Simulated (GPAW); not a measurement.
A self-consistent single point of ZnSe (Imm2, 2 atoms in the cell) with GPAW.

Method: LDA (Perdew-Wang 92), GPAW PAW datasets LDA (gpaw-data 1.0.1) (plane waves; GPAW 25.7.0).

The change in words: 1 x 1 x 1 supercell, one Zn atom moved by 0.02 angstrom along z. Reference geometry:
```
ZnSe
1.0
    0.00000     2.82083     2.82083
    2.82083     0.00000     2.82083
    2.82083     2.82083     0.00000
Zn Se
1 1
Direct
  0.00000   0.00000   0.00000
  0.25000   0.25000   0.25000
```

Reference input (self-consistent single point, DFT LDA (Perdew-Wang 92), plane waves, GPAW PAW datasets LDA (gpaw-data 1.0.1)): mode = pw; ecut = 850 eV; xc = LDA; kpts = 5 5 5; mesh shift (steps) = 0 0 0; occupations.name = fermi-dirac; occupations.width = 0.01 eV; nbands = -8; convergence.forces = 0.001 eV/Å; convergence.bands = -6; symmetry.symmorphic = false; symmetry.tolerance = 0.0005. This run's input differs from it in these lines:

```diff
@@ -8,3 +8,3 @@
                     [2.820825, 2.820825, 0.000000]],
-              positions=[[0.000000, 0.000000, 0.000000],
+              positions=[[0.000000, 0.000000, 0.020000],
                          [1.410413, 1.410413, 1.410413]],
```

Log, with long lists cut:

```
     iter     time        total  log10-change:
                         energy   eigst   dens  force
iter:   1 --:--:--    -7.663847   +0.82
iter:   2 --:--:--    -7.632869   -0.03  -1.25
iter:   3 --:--:--    -7.452893   -1.19  -1.28
iter:   4 --:--:--    -7.486131   -1.99  -1.59
iter:   5 --:--:--    -7.464804   -1.65  -1.74
iter:   6 --:--:--    -7.453547   -3.64  -2.35
iter:   7 --:--:--    -7.443757   -3.33  -2.41
iter:   8 --:--:--    -7.436347   -2.87  -2.58
iter:   9 --:--:--    -7.436374c  -4.37  -3.11
iter:  10 --:--:--    -7.436324c  -5.16  -3.22
iter:  11 --:--:--    -7.436220c  -4.64  -3.47
iter:  12 --:--:--    -7.436221c  -6.27  -4.29c
iter:  13 --:--:--    -7.436221c  -7.53c -4.28c
iter:  14 --:--:--    -7.436221c  -8.19c -4.29c -3.25c
Converged after 14 iterations.

Dipole moment: (-3.634099, -3.634099, -3.889726) |e|*Ang

Energy contributions relative to reference atoms: (reference = -114805.075344)

Kinetic:        +10.897543
Potential:       -9.239208
External:        +0.000000
XC:              -9.070437
Entropy (-ST):   -0.000000
Local:           -0.024119
SIC:             +0.000000
--------------------------
Free energy:     -7.436221
Extrapolated:    -7.436221

Showing only first 2 kpts
 Kpt  Band  Eigenvalues  Occupancy
  0     7      3.71309    2.00000
  0     8      3.73586    2.00000
  0     9      4.80598    0.00000
  0    10      9.40097    0.00000

  1     7      1.73399    2.00000
  1     8      3.09640    2.00000
  1     9      7.49262    0.00000
  1    10      9.64716    0.00000

Fermi level: 4.06137

Gap: 1.070 eV
Transition (v -> c):
  (s=0, k=0, n=8, [0.00, 0.00, 0.00]) -> (s=0, k=0, n=9, [0.00, 0.00, 0.00])
No difference between direct/indirect transitions
Energy (eV): -7.436221

Forces in eV/Ang:
  0 Zn    0.00000   -0.00000   -0.10781
  1 Se    0.00000   -0.00000    0.10723

Stress tensor:
     0.016974    -0.002084     0.000000
    -0.002084     0.016974     0.000000
     0.000000     0.000000     0.017033
Stress (GPa, Voigt): [ 2.7196  2.7196  2.7291  0.      0.     -0.3339]
```

The run converged in 14 iterations. GPAW prints stress with tension positive. Against the reference run the free energy is nearly the same (within 1 meV/atom), the pressure hardly changes (-2.74 to -2.72 GPa), the largest force goes from 0.000 to 0.108 eV/Å and the gap on the mesh goes from 1.093 to 1.070 eV.

The starting cell has typed, rounded lattice constants, without a prior relaxation at this level. Its lattice was rescaled by up to half a per cent. For this run, on top of that: 1 x 1 x 1 supercell, one Zn atom moved by 0.02 angstrom along z.
